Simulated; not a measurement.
InS on InS on InS (facing S atop S, which symmetry holds and which is mostly a maximum against sliding; InS a predicted or substrate-bound sheet, here free), space group P-6m2.

```
CELL_PARAMETERS angstrom
      3.87341     0.00000     0.00000
     -1.93670     3.35447     0.00000
      0.00000     0.00000    39.80000
ATOMIC_POSITIONS crystal
  S  0.66667 0.33333 0.21378
  In 0.33333 0.66667 0.24380
  In 0.33333 0.66667 0.31410
  S  0.66667 0.33333 0.34407
  S  0.66667 0.33333 0.43490
  In 0.00000 0.00000 0.46486
  In 0.00000 0.00000 0.53514
  S  0.66667 0.33333 0.56511
  S  0.66667 0.33333 0.65593
  In 0.33333 0.66667 0.68590
  In 0.33333 0.66667 0.75620
  S  0.66667 0.33333 0.78622
```

All values below come from PBE+D3(BJ) (plane waves to 420 eV, PAW). No spin–orbit coupling; PBE gaps are too small against experiment. Its k-point mesh 9×9×1, Fermi–Dirac width 0.01 eV. A dipole correction is on.

Problem. List the levels next to the gap at Γ of this cell's own (folded) zone, from the top of the valence band (the table ends after a fixed count of bands, which can cut a degenerate set).

Solution. 
```csv
band,E − E_v (eV)
v4,-0.961
v3,-0.750
v2,-0.403
v1,-0.035
c1,1.362
c2,1.590
c3,1.801
c4,2.898
```
